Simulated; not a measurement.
Cell and atoms of liquid or glassy (it is in mid-quench) Sb₂₄O₃₆: The frame is taken from the quench, at a set temperature of 1087 K (mean kinetic temperature of the ramp that ends there 1200 K), run with the CHGNet potential and a short-range wall. O atoms were pushed apart under 1.9 Å during the dynamics, to hinder bonds among them. The volume is set by the preparation, not predicted. It is a model cell: composition and starting density were chosen by hand, and all elements were melted together. Levels lie close to the Fermi energy in this frame, and no moments were tried. The stretch lasted under a few ps.

```
CELL_PARAMETERS angstrom
     10.10362     0.00000     0.00000
      0.00000    10.10362     0.00000
      0.00000     0.00000    10.10362
ATOMIC_POSITIONS crystal
  Sb 0.97117 0.76186 0.73704
  Sb 0.13453 0.99849 0.20984
  Sb 0.77021 0.52809 0.29737
  Sb 0.32647 0.60947 0.02787
  Sb 0.74894 0.41242 0.98228
  Sb 0.42321 0.26452 0.12824
  Sb 0.45139 0.86583 0.23253
  Sb 0.71599 0.30878 0.57869
  Sb 0.09947 0.60427 0.44766
  Sb 0.19309 0.10986 0.92415
  Sb 0.77753 0.05366 0.24544
  Sb 0.63981 0.65392 0.68265
  Sb 0.07736 0.45037 0.77871
  Sb 0.62344 0.98004 0.53157
  Sb 0.31615 0.18225 0.51710
  Sb 0.81008 0.08636 0.91718
  Sb 0.96241 0.12914 0.58961
  Sb 0.09185 0.35619 0.19437
  Sb 0.49746 0.99933 0.84938
  Sb 0.26660 0.88202 0.53546
  Sb 0.40225 0.50533 0.35150
  Sb 0.42633 0.37054 0.76571
  Sb 0.02283 0.75035 0.10564
  Sb 0.70541 0.77538 0.03763
  O  0.13053 0.59624 0.07077
  O  0.24029 0.33193 0.07445
  O  0.67230 0.65989 0.19476
  O  0.92654 0.30487 0.52879
  O  0.86639 0.65781 0.99713
  O  0.59797 0.67245 0.89487
  O  0.01005 0.95500 0.86935
  O  0.31417 0.03669 0.11353
  O  0.03717 0.85143 0.56180
  O  0.56011 0.88402 0.08042
  O  0.48085 0.09728 0.64588
  O  0.73840 0.48868 0.72006
  O  0.46253 0.55639 0.69128
  O  0.85884 0.04469 0.42793
  O  0.47423 0.84200 0.52629
  O  0.30405 0.76714 0.18338
  O  0.35263 0.35007 0.58722
  O  0.12068 0.65422 0.76921
  O  0.41252 0.28214 0.33198
  O  0.70591 0.93319 0.84971
  O  0.79838 0.12327 0.70975
  O  0.25903 0.97169 0.35712
  O  0.20326 0.46854 0.34218
  O  0.42562 0.49009 0.14110
  O  0.24430 0.36575 0.81271
  O  0.94470 0.35225 0.92794
  O  0.74865 0.35292 0.18429
  O  0.61182 0.05244 0.34667
  O  0.81589 0.85326 0.16665
  O  0.97861 0.67533 0.30740
  O  0.66207 0.21510 0.98378
  O  0.38979 0.18716 0.86965
  O  0.28192 0.95112 0.83869
  O  0.66380 0.45149 0.45270
  O  0.11757 0.18122 0.29127
  O  0.27150 0.69853 0.48023
```

Calculation: PBE-D3(BJ), scalar-relativistic without spin-orbit coupling (plane waves to 420 eV, PAW). Sampling: the zone centre alone; Fermi-Dirac width 0.1 eV; no spin polarisation. One k-point is coarse where levels lie close to the Fermi energy, as here: forces can move by some tenths of an eV/Å on a denser mesh.

Q: What static pressure (without the ions' kinetic part) does the frame have on this sampling and cutoff?

A: 1.38 GPa

Q: Give the DFT forces beside those of the CHGNet potential, and the mean absolute difference of the components.

A: 
```json
[
 {"atom": "Sb1", "Fx": "-0.85", "Fy": "4.15", "Fz": "-0.59", "Fx CHGNet": "-1.13", "Fy CHGNet": "3.60", "Fz CHGNet": "-0.54"},
 {"atom": "Sb2", "Fx": "0.56", "Fy": "1.80", "Fz": "0.16", "Fx CHGNet": "0.40", "Fy CHGNet": "0.64", "Fz CHGNet": "0.02"},
 {"atom": "Sb3", "Fx": "1.13", "Fy": "-1.70", "Fz": "0.24", "Fx CHGNet": "0.52", "Fy CHGNet": "-1.27", "Fz CHGNet": "0.18"},
 {"atom": "Sb4", "Fx": "-0.89", "Fy": "2.08", "Fz": "-1.05", "Fx CHGNet": "-0.67", "Fy CHGNet": "2.07", "Fz CHGNet": "-1.00"},
 {"atom": "Sb5", "Fx": "0.38", "Fy": "-1.34", "Fz": "0.10", "Fx CHGNet": "0.71", "Fy CHGNet": "-1.23", "Fz CHGNet": "0.27"},
 {"atom": "Sb6", "Fx": "0.33", "Fy": "-1.24", "Fz": "-0.14", "Fx CHGNet": "0.08", "Fy CHGNet": "-0.59", "Fz CHGNet": "0.14"},
 {"atom": "Sb7", "Fx": "0.16", "Fy": "1.98", "Fz": "3.42", "Fx CHGNet": "0.29", "Fy CHGNet": "1.56", "Fz CHGNet": "3.21"},
 {"atom": "Sb8", "Fx": "0.27", "Fy": "2.14", "Fz": "0.72", "Fx CHGNet": "0.54", "Fy CHGNet": "1.65", "Fz CHGNet": "0.49"},
 {"atom": "Sb9", "Fx": "-1.73", "Fy": "0.89", "Fz": "1.44", "Fx CHGNet": "-1.54", "Fy CHGNet": "0.45", "Fz CHGNet": "1.31"},
 {"atom": "Sb10", "Fx": "0.38", "Fy": "-2.06", "Fz": "-1.67", "Fx CHGNet": "0.78", "Fy CHGNet": "-1.68", "Fz CHGNet": "-1.02"},
 {"atom": "Sb11", "Fx": "1.25", "Fy": "0.72", "Fz": "0.50", "Fx CHGNet": "1.28", "Fy CHGNet": "0.34", "Fz CHGNet": "-0.14"},
 {"atom": "Sb12", "Fx": "-2.14", "Fy": "-1.32", "Fz": "1.71", "Fx CHGNet": "-1.39", "Fy CHGNet": "-0.95", "Fz CHGNet": "1.50"},
 {"atom": "Sb13", "Fx": "-2.17", "Fy": "-0.22", "Fz": "-0.32", "Fx CHGNet": "-2.20", "Fy CHGNet": "-0.26", "Fz CHGNet": "-0.23"},
 {"atom": "Sb14", "Fx": "-1.05", "Fy": "-0.89", "Fz": "1.42", "Fx CHGNet": "-0.75", "Fy CHGNet": "-0.73", "Fz CHGNet": "0.96"},
 {"atom": "Sb15", "Fx": "0.10", "Fy": "-1.61", "Fz": "-1.35", "Fx CHGNet": "0.42", "Fy CHGNet": "-1.23", "Fz CHGNet": "-0.97"},
 {"atom": "Sb16", "Fx": "2.01", "Fy": "0.02", "Fz": "-0.97", "Fx CHGNet": "1.29", "Fy CHGNet": "0.13", "Fz CHGNet": "-0.70"},
 {"atom": "Sb17", "Fx": "1.41", "Fy": "-2.48", "Fz": "-0.34", "Fx CHGNet": "0.20", "Fy CHGNet": "-1.42", "Fz CHGNet": "-0.11"},
 {"atom": "Sb18", "Fx": "-1.08", "Fy": "-0.34", "Fz": "0.31", "Fx CHGNet": "-1.06", "Fy CHGNet": "-0.32", "Fz CHGNet": "0.23"},
 {"atom": "Sb19", "Fx": "-3.66", "Fy": "1.18", "Fz": "-0.72", "Fx CHGNet": "-2.94", "Fy CHGNet": "1.04", "Fz CHGNet": "-0.58"},
 {"atom": "Sb20", "Fx": "-0.10", "Fy": "0.55", "Fz": "2.21", "Fx CHGNet": "-0.30", "Fy CHGNet": "0.57", "Fz CHGNet": "1.86"},
 {"atom": "Sb21", "Fx": "1.02", "Fy": "-1.16", "Fz": "0.95", "Fx CHGNet": "0.77", "Fy CHGNet": "-0.92", "Fz CHGNet": "0.62"},
 {"atom": "Sb22", "Fx": "3.74", "Fy": "0.90", "Fz": "0.16", "Fx CHGNet": "2.65", "Fy CHGNet": "0.63", "Fz CHGNet": "0.33"},
 {"atom": "Sb23", "Fx": "-1.62", "Fy": "-0.28", "Fz": "0.35", "Fx CHGNet": "-1.56", "Fy CHGNet": "0.55", "Fz CHGNet": "0.33"},
 {"atom": "Sb24", "Fx": "0.21", "Fy": "-3.70", "Fz": "-3.77", "Fx CHGNet": "0.63", "Fy CHGNet": "-3.64", "Fz CHGNet": "-3.41"},
 {"atom": "O25", "Fx": "0.99", "Fy": "-2.18", "Fz": "-0.35", "Fx CHGNet": "0.98", "Fy CHGNet": "-1.93", "Fz CHGNet": "-0.16"},
 {"atom": "O26", "Fx": "0.17", "Fy": "-0.40", "Fz": "0.25", "Fx CHGNet": "0.37", "Fy CHGNet": "-0.53", "Fz CHGNet": "0.03"},
 {"atom": "O27", "Fx": "-1.96", "Fy": "-0.55", "Fz": "-0.10", "Fx CHGNet": "-1.67", "Fy CHGNet": "-0.86", "Fz CHGNet": "-0.03"},
 {"atom": "O28", "Fx": "-2.09", "Fy": "1.55", "Fz": "0.08", "Fx CHGNet": "-1.29", "Fy CHGNet": "1.16", "Fz CHGNet": "-0.03"},
 {"atom": "O29", "Fx": "0.63", "Fy": "0.59", "Fz": "0.38", "Fx CHGNet": "0.29", "Fy CHGNet": "0.79", "Fz CHGNet": "0.22"},
 {"atom": "O30", "Fx": "0.80", "Fy": "0.82", "Fz": "0.37", "Fx CHGNet": "0.85", "Fy CHGNet": "0.63", "Fz CHGNet": "0.46"},
 {"atom": "O31", "Fx": "-0.51", "Fy": "-1.23", "Fz": "-0.63", "Fx CHGNet": "-0.31", "Fy CHGNet": "-0.85", "Fz CHGNet": "-0.55"},
 {"atom": "O32", "Fx": "0.02", "Fy": "0.35", "Fz": "0.33", "Fx CHGNet": "-0.38", "Fy CHGNet": "0.54", "Fz CHGNet": "0.16"},
 {"atom": "O33", "Fx": "0.21", "Fy": "-1.36", "Fz": "1.03", "Fx CHGNet": "0.42", "Fy CHGNet": "-1.30", "Fz CHGNet": "1.07"},
 {"atom": "O34", "Fx": "-0.48", "Fy": "1.59", "Fz": "-1.88", "Fx CHGNet": "-0.79", "Fy CHGNet": "1.54", "Fz CHGNet": "-1.83"},
 {"atom": "O35", "Fx": "0.72", "Fy": "-0.30", "Fz": "-0.96", "Fx CHGNet": "0.52", "Fy CHGNet": "-0.40", "Fz CHGNet": "-1.05"},
 {"atom": "O36", "Fx": "0.77", "Fy": "-1.60", "Fz": "-0.72", "Fx CHGNet": "0.26", "Fy CHGNet": "-1.03", "Fz CHGNet": "-0.62"},
 {"atom": "O37", "Fx": "0.70", "Fy": "1.40", "Fz": "-0.46", "Fx CHGNet": "0.46", "Fy CHGNet": "0.66", "Fz CHGNet": "-0.08"},
 {"atom": "O38", "Fx": "0.41", "Fy": "0.19", "Fz": "-0.13", "Fx CHGNet": "0.38", "Fy CHGNet": "0.05", "Fz CHGNet": "-0.04"},
 {"atom": "O39", "Fx": "0.66", "Fy": "0.58", "Fz": "-0.21", "Fx CHGNet": "0.73", "Fy CHGNet": "0.71", "Fz CHGNet": "-0.41"},
 {"atom": "O40", "Fx": "-1.84", "Fy": "-3.20", "Fz": "-2.40", "Fx CHGNet": "-1.74", "Fy CHGNet": "-2.38", "Fz CHGNet": "-1.77"},
 {"atom": "O41", "Fx": "0.23", "Fy": "1.53", "Fz": "-0.70", "Fx CHGNet": "0.08", "Fy CHGNet": "1.25", "Fz CHGNet": "-1.00"},
 {"atom": "O42", "Fx": "1.51", "Fy": "-1.41", "Fz": "0.86", "Fx CHGNet": "1.68", "Fy CHGNet": "-1.02", "Fz CHGNet": "0.76"},
 {"atom": "O43", "Fx": "-0.47", "Fy": "1.27", "Fz": "0.23", "Fx CHGNet": "-0.38", "Fy CHGNet": "0.73", "Fz CHGNet": "0.32"},
 {"atom": "O44", "Fx": "0.86", "Fy": "-1.08", "Fz": "1.54", "Fx CHGNet": "0.59", "Fy CHGNet": "-1.00", "Fz CHGNet": "1.03"},
 {"atom": "O45", "Fx": "0.62", "Fy": "0.84", "Fz": "0.43", "Fx CHGNet": "0.56", "Fy CHGNet": "0.51", "Fz CHGNet": "0.24"},
 {"atom": "O46", "Fx": "0.39", "Fy": "-0.75", "Fz": "0.36", "Fx CHGNet": "0.38", "Fy CHGNet": "-0.53", "Fz CHGNet": "0.34"},
 {"atom": "O47", "Fx": "0.40", "Fy": "-0.20", "Fz": "-0.73", "Fx CHGNet": "0.17", "Fy CHGNet": "-0.27", "Fz CHGNet": "-0.70"},
 {"atom": "O48", "Fx": "0.66", "Fy": "-0.43", "Fz": "1.62", "Fx CHGNet": "0.68", "Fy CHGNet": "-0.59", "Fz CHGNet": "1.53"},
 {"atom": "O49", "Fx": "-2.05", "Fy": "1.09", "Fz": "1.07", "Fx CHGNet": "-1.69", "Fy CHGNet": "0.63", "Fz CHGNet": "1.08"},
 {"atom": "O50", "Fx": "-0.17", "Fy": "0.42", "Fz": "0.21", "Fx CHGNet": "-0.31", "Fy CHGNet": "0.68", "Fz CHGNet": "0.06"},
 {"atom": "O51", "Fx": "0.19", "Fy": "1.71", "Fz": "-0.01", "Fx CHGNet": "0.18", "Fy CHGNet": "1.39", "Fz CHGNet": "-0.14"},
 {"atom": "O52", "Fx": "-1.01", "Fy": "-0.04", "Fz": "-0.40", "Fx CHGNet": "-1.19", "Fy CHGNet": "-0.03", "Fz CHGNet": "-0.03"},
 {"atom": "O53", "Fx": "1.46", "Fy": "2.78", "Fz": "1.39", "Fx CHGNet": "1.39", "Fy CHGNet": "2.81", "Fz CHGNet": "1.48"},
 {"atom": "O54", "Fx": "1.39", "Fy": "0.58", "Fz": "-1.29", "Fx CHGNet": "1.20", "Fy CHGNet": "0.39", "Fz CHGNet": "-0.96"},
 {"atom": "O55", "Fx": "0.37", "Fy": "0.33", "Fz": "-1.18", "Fx CHGNet": "0.65", "Fy CHGNet": "0.14", "Fz CHGNet": "-1.04"},
 {"atom": "O56", "Fx": "-0.26", "Fy": "-1.31", "Fz": "1.38", "Fx CHGNet": "0.09", "Fy CHGNet": "-0.92", "Fz CHGNet": "0.82"},
 {"atom": "O57", "Fx": "0.59", "Fy": "0.39", "Fz": "0.23", "Fx CHGNet": "0.59", "Fy CHGNet": "0.46", "Fz CHGNet": "0.08"},
 {"atom": "O58", "Fx": "-0.68", "Fy": "0.61", "Fz": "-0.76", "Fx CHGNet": "-0.35", "Fy CHGNet": "0.34", "Fz CHGNet": "-0.62"},
 {"atom": "O59", "Fx": "-0.23", "Fy": "0.83", "Fz": "-0.29", "Fx CHGNet": "-0.06", "Fy CHGNet": "0.43", "Fz CHGNet": "-0.29"},
 {"atom": "O60", "Fx": "-0.65", "Fy": "-1.51", "Fz": "-1.34", "Fx CHGNet": "-0.35", "Fy CHGNet": "-1.15", "Fz CHGNet": "-1.09"}
]
```
(forces in eV/Å)
Mean absolute difference 0.260 eV/Å against an r.m.s. DFT component of 1.29 eV/Å.
